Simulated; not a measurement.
Consider a (001) superlattice of 2 layers of HfC and 12 of NaF (both in the rock salt type), in-plane lattice that of HfC; the cell holds Hf2C2Na12F12.

The numbers are results of PBE (plane waves to 420 eV, PAW), not measurements. Scalar-relativistic, without spin–orbit coupling. Its k-point mesh 11×11×1, Fermi–Dirac width 0.05 eV.

### Question
Predict its period.

### Answer
- period = 33.28 Å
- in-plane lattice vector = 3.289 Å
- strain of bulk NaF held on this lattice, in plane and along the normal = -1.04 %, then +0.57 %
